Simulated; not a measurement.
System: interstitial Mg in rutile-type MgF2 (charge state +2). The step: several atoms move together, Mg the farthest; the atom moves 1.70 Å along (-0.29, 0.21, 0.00) of the unit cell; the moving atom starts with neighbours 2 F at 1.89, 4 F at 2.01 Å and ends with 2 F at 1.86, 2 F at 2.03, 2 F at 2.13 Å. DFT values are from the program (plane-wave PAW, 420 eV unless said) in a cell of 72 host sites, spin-restricted, static, with no finite-size correction. The charge state is imposed; whether it is stable for some Fermi level was not computed. Sites that were not tried may lie lower. For the PBE band: the saddle point's order was not checked, and it lies on a symmetry element of the cell, where a band can be held.

```
Level                                                              Forward barrier (eV)  Cost of the band or of the saddle's single point
-----------------------------------------------------------------  --------------------  ------------------------------------------------
CHGNet universal potential (has no charge state), its own band                     0.95                                                 -
PBE, the Γ point alone, band relaxed                                               1.10                            roughly 8 core-minutes
PBE, a 2×2×2 k-point mesh shifted by half a step, same geometries                  1.10                          roughly 2.6 core-minutes
r2SCAN at 500 eV, the Γ point alone, same geometries                               1.12                           roughly 80 core-seconds
```

The program is a quantum-chemistry and plane-wave code.
